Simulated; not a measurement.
Start from BaTiO3 in the cubic perovskite structure (space group Pm-3m, No. 221; a = 3.9699 Å).

The change: full substitution Ba → Sr; the structure is relaxed again.

Levels (PAW): PBEsol (420 eV, no spin-orbit coupling); r2SCAN (500 eV, no spin-orbit coupling); HSE06 (420 eV, no SOC).

At the geometry relaxed with PBEsol, these levels gave the following band gaps, in shuffled order: (a) 2.29 eV, (b) 1.85 eV, (c) 3.37 eV.

Q: Match each gap to its level.

A: (a) r2SCAN; (b) PBEsol; (c) HSE06.

Single points use the geometry relaxed with PBEsol. The hybrid gap comes from the SCF mesh plus the semilocal run's edge points and a few special points and is an upper bound. No phonon test of stability was made. The final runs are not spin-polarised. Many cubic perovskites are stable only at high temperature; tilts and polar distortions were not tested. This is not the structure that BaTiO3 has at room temperature and ambient pressure.
